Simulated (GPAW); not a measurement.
## A short convergence ladder for VIr3 (P4mm, 4 atoms in the cell)

```
VIr3
1.0
    3.79774     0.00000     0.00000
    0.00000     3.79774     0.00000
    0.00000     0.00000     3.79774
V Ir
1 3
Direct
  0.00000   0.00000   0.01317
  0.50000   0.50000   0.00000
  0.00000   0.50000   0.50000
  0.50000   0.00000   0.50000
```

Base method: GPAW with LDA (Perdew-Wang 92), LCAO dzp, GPAW PAW datasets LDA (gpaw-data 1.0.1).

Base settings: mode = lcao; h = 0.2 Å; basis = dzp; xc = LDA; kpts = 3 3 3; mesh shift (steps) = 0 0 0; occupations.name = methfessel-paxton; occupations.width = 0.1 eV; occupations.order = 0; symmetry.symmorphic = false.

Core times come from one kind of shared machine, to one figure; runs under 30 s give none. They do not follow the basis size here, so they do not show which basis is cheaper.

**The setting basis**

Moved along: basis.

The second cell is the first with its lattice scaled by 0.98.

The mesh stays at the base's, so the ladder's end is converged at best in this setting alone.

The sets are ordered by size and need not be nested.

Only quantities that move along the ladder and can be compared are tabulated.

```tsv
basis (functions)	free energy less the last step's (meV/atom)	energy of the compressed cell less the first (meV/atom)	largest difference of a force vector from the last step's (eV/Å)	core time / last (rough)
sz(dzp) (49)	266.90	76.22	0.010	0.6
szp(dzp) (61)	195.53	63.73	0.034	2
dz(dzp) (98)	17.11	43.40	0.010	2
dzp (110)	0.00	42.26	0.000	1
```

Coarsest basis (functions) that holds the energy of the compressed cell less the first within 2 meV/atom: not settled: the last two steps still differ by 1.1 meV/atom, over half the tolerance, so the ladder does not show it.

Coarsest basis (functions) that holds the free energy within 5 meV/atom: not settled: the last two steps still differ by 17 meV/atom, over half the tolerance, so the ladder does not show it.

Coarsest basis (functions) that holds the forces within 0.02 eV/Å of the last step, with all finer ones: dz(dzp) (98); the step before is off by 0.034 eV/Å.

On the base run: the starting cell comes from a database of computed structures (which also holds hypothetical and non-ambient phases and stackings), without a prior relaxation at this level. Its lattice was rescaled by up to half a per cent. One atom was moved a little off its site on purpose. Spin polarisation is off. Values carry the incompleteness of an atom-centred basis. Without a gap this mesh is coarse (it stands for a supercell whose shortest vector is 11 Å).
